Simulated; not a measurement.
The starting structures come from a database of crystals and need not be the phases stable at ambient conditions.

By PBEsol, the system below comes out a metal.

```
Nb
1.0
    2.78114     0.00000     0.00000
    0.16093     4.66923     0.00000
   -0.75937    -1.89776     9.74095
Nb
7
Direct
  0.35250   0.78222   0.57125
  0.64750   0.21778   0.42875
  0.06076   0.34956   0.71360
  0.93924   0.65044   0.28640
  0.77679   0.92237   0.85667
  0.22321   0.07763   0.14333
  0.50000   0.50000   0.00000
```

Space group of this cell: P-1. The cell is taken as given; by PBEsol its mean pressure is -5.1 GPa.

Calculation: PBEsol (plane waves, PAW).

The current runs along the normal of the first two printed vectors; no spin-orbit coupling. Scaled by the factor s: the length along the current (ions clamped). The meshes follow the cell: 20×14×6 and 34×20 across at s = 0.97, 20×14×6 and 34×20 across at s = 1.00, 20×12×6 and 34×20 across at s = 1.03.

```csv
s,mean pressure (GPa),ballistic conductance per area (both spins) (× 10¹⁵ S/m²)
0.97,0.1,1.75
1.00,-5.1,1.67
1.03,-9.5,?
```

Question: Take the slope of the ballistic conductance per area (both spins) against ln s from the two given rows, extrapolate to s = 1.03, and say what the run there gives.

Answer: Slope = (1.75 − 1.67) / ln 0.97 = -2.63 × 10¹⁵ S/m². The line gives 1.67 + (-2.63) × ln 1.03 = 1.59 × 10¹⁵ S/m². The run gives 1.64 × 10¹⁵ S/m², 0.05 × 10¹⁵ S/m² over the line, 61 % of the predicted step.
